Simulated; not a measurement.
Start of a relaxation of hcp Zr on wurtzite ZnO (1 0 0) (film cut as (0 0 1), but turned during the machine-learned relaxation, so that its hexagonal c axis now lies in the interface, along a; film strained to the substrate, started from cuts of the bulks and a machine-learned relaxation; slabs Zn10O10 and Zr8, which can lie off the formulas), prepared with a machine-learned potential:

```
CELL_PARAMETERS angstrom
      5.29379     0.00000    -0.02401
      0.00000     3.27949     0.08846
      0.32304     0.70372    25.25517
ATOMIC_POSITIONS crystal
  Zn 0.52916 0.55476 0.08896
  Zn 0.99391 0.07261 0.03762
  O  0.90371 0.55929 0.08561
  O  0.40870 0.07156 0.05193
  Zn 0.52102 0.01891 0.20049
  Zn 0.02220 0.53639 0.16070
  O  0.89961 0.02012 0.19882
  O  0.40045 0.53453 0.16292
  Zn 0.51717 0.46981 0.31371
  Zn 0.01847 0.98641 0.27398
  O  0.89631 0.47036 0.31196
  O  0.39740 0.98571 0.27583
  Zn 0.51388 0.92065 0.42700
  Zn 0.01503 0.43699 0.38726
  O  0.89230 0.92116 0.42501
  O  0.39352 0.43667 0.38894
  Zn 0.47792 0.37280 0.55014
  Zn 0.01720 0.89589 0.49880
  O  0.89518 0.37972 0.53599
  O  0.39136 0.89501 0.50225
  Zr 0.47471 0.83020 0.64983
  Zr 0.97049 0.34056 0.61785
  Zr 0.99764 0.77080 0.72238
  Zr 0.50711 0.26515 0.75539
  Zr 0.51501 0.68092 0.86565
  Zr 0.01863 0.18402 0.83239
  Zr 0.99567 0.61512 0.93796
  Zr 0.49043 0.10722 0.97018
```

All values below come from PBE (plane waves to 420 eV, PAW). Scalar-relativistic, without spin–orbit coupling; the runs are not spin-polarised. Its k-point mesh 6×9×1, Fermi–Dirac width 0.05 eV.

Held fixed: cell quantities a, b, gamma; free forces relaxed under 0.04 eV/Å.

Q: What does it relax into, and how much energy is released?

A: The energy falls by 0.428 eV, and the end has space group P1.

```
CELL_PARAMETERS angstrom
      5.29366     0.00060    -0.04447
      0.00010     3.27903     0.10422
      0.22603     0.82193    25.37056
ATOMIC_POSITIONS crystal
  Zn 0.54113 0.57699 0.09216
  Zn 0.98452 0.10318 0.03932
  O  0.91405 0.57979 0.08635
  O  0.41129 0.09559 0.05466
  Zn 0.53721 0.02205 0.20215
  Zn 0.03495 0.54251 0.16086
  O  0.91532 0.02349 0.19916
  O  0.41398 0.54066 0.16460
  Zn 0.53474 0.46635 0.31381
  Zn 0.03481 0.98612 0.27401
  O  0.91377 0.46746 0.31157
  O  0.41383 0.98497 0.27626
  Zn 0.53444 0.90994 0.42696
  Zn 0.03684 0.43043 0.38567
  O  0.91349 0.91177 0.42323
  O  0.41494 0.42891 0.38866
  Zn 0.48381 0.34918 0.54851
  Zn 0.04042 0.87544 0.49566
  O  0.91042 0.35681 0.53316
  O  0.41332 0.87256 0.50147
  Zr 0.45984 0.79807 0.65052
  Zr 0.95666 0.31759 0.61105
  Zr 0.96063 0.76218 0.72149
  Zr 0.46070 0.24435 0.75755
  Zr 0.46077 0.69011 0.86633
  Zr 0.96073 0.20794 0.83028
  Zr 0.96019 0.65421 0.93731
  Zr 0.45740 0.13469 0.97677
```
